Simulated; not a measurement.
Input and output of a self-consistent single point for GaN (P1, 2 atoms in the cell) (unnamed code).

Method of the run: HSE06, default PAW files made with PBE (plane waves; the unnamed code).

```
GaN
1.0
    0.00000     2.25350     2.25350
    2.25350     0.00000     2.25350
    2.25350     2.25350     0.00000
Ga N
1 1
Direct
  0.99742   0.00553   0.99785
  0.75258   0.74447   0.75215
```

Reference input (self-consistent single point, DFT, HSE06, plane waves, default PAW files made with PBE): basis.ecutwfc = 420 eV; kpoints.mp_grid.grid = 6 6 6; hamiltonian.xc = hse06; hamiltonian.pseudopotentials = {kind: paw} (the program's default PAW files); scf.occupations.method = gaussian; scf.occupations.width = 0.01 eV. This run's input differs from it in these lines:

Unnamed-code input:
```diff
@@ -11,3 +11,3 @@
 kpoints:
-  mp_grid: { grid: [6, 6, 6] }
+  mp_grid: { grid: [9, 9, 9] }
 hamiltonian:
```

Output (repeated stretches shortened):

```
   [... inner SCF lines left out ...]
SCF 1 stopped early in 2 iterations: F = -4167.896553 eV  dr2 = 1.47e-5
Functional: x = pbe(κ = 0.804, μ = 0.2195149727645171) + 0.25 (exact − pbe) at short range (hse, ω = 0.20786987370883472 Å⁻¹), c = pbe(β = 0.06672455060314922); HSE06 as pw.x's `hse` composes it (authors' and Libxc's form: `xc: wpbeh`)
Exchange kernel: α = 0.2500, screened, ω = 0.2079 Å⁻¹, Wigner–Seitz truncation, v(0) = 1046.9184 eV·Å³, q-mesh 9×9×9, nearest image of the exchange supercell L = 28.68 Å, pair-density grid 15×15×15, without the augmentation charges, whose exchange [...]
SCF 2 stopped early in 7 iterations: F = -4168.386056 eV  dr2 = 4.31e-7
hybrid outer 1: dexx = +8.824e-3 eV, tail = 2.73e-5 eV
Exchange kernel: α = 0.2500, screened, ω = 0.2079 Å⁻¹, Wigner–Seitz truncation, v(0) = 1046.9184 eV·Å³, q-mesh 9×9×9, nearest image of the exchange supercell L = 28.68 Å, pair-density grid 15×15×15, without the augmentation charges, whose exchange [...]
SCF 3 converged in 5 iterations: F = -4168.385796 eV  dr2 = 1.71e-10
hybrid outer 2: dexx = +4.193e-7 eV, tail = 1.25e-8 eV, Δε = 3.30e-3 eV (about 8.18e-5 eV left of the loop's levels), ΔF = 3.87e-4 eV/Å (tail 1.36e-4)
hybrid SCF converged: 2 outer / 12 inner (+2 warm-up), last move |dexx| = 4.19e-7 eV, tail = 1.25e-8 eV
Stability not checked (fock_operator)
Free energy (F): -4168.385796 eV
Frozen-core exchange: fock
Internal energy: -4168.385796 eV  (E = F + TS)
E sigma→0 (E₀):  -4168.385796 eV
Fermi energy:    10.321545 eV
--- Forces (eV/Å), atoms counted from 1 ---
  atom   1  Ga    -0.21047011     0.28309741    -0.18804893
  atom   2  N      0.21046588    -0.28309897     0.18804318
--- Stress (GPa, compression-positive) ---
       -1.095381      -0.847068       1.268819
       -0.847068      -1.126129      -0.946186
        1.268819      -0.946186      -1.087658
  P = ⅓ Tr σ = -1.1031 GPa (-11.031 kbar)
  The stress holds the Pulay correction. Without it, at fixed plane waves, as pw.x and ABINIT print it: P = -1.5619 GPa
```

The run converged, with 14 iterations in all over 3 SCF loops. Against the reference run the free energy falls by 1.6 meV/atom, the pressure moves little (-1.12 to -1.10 GPa), the largest force stays at 0.400 eV/Å and the gap on the mesh moves little (2.914 to 2.908 eV).

The starting cell comes from a database of computed structures (which also holds hypothetical and non-ambient phases and stackings), without a prior relaxation at this level. Its atoms were displaced at random from the sites of space group no. 216. The unnamed code's pressure includes its estimate of the finite-basis (Pulay) stress.

Cost on one core of a shared machine: roughly 3 min.
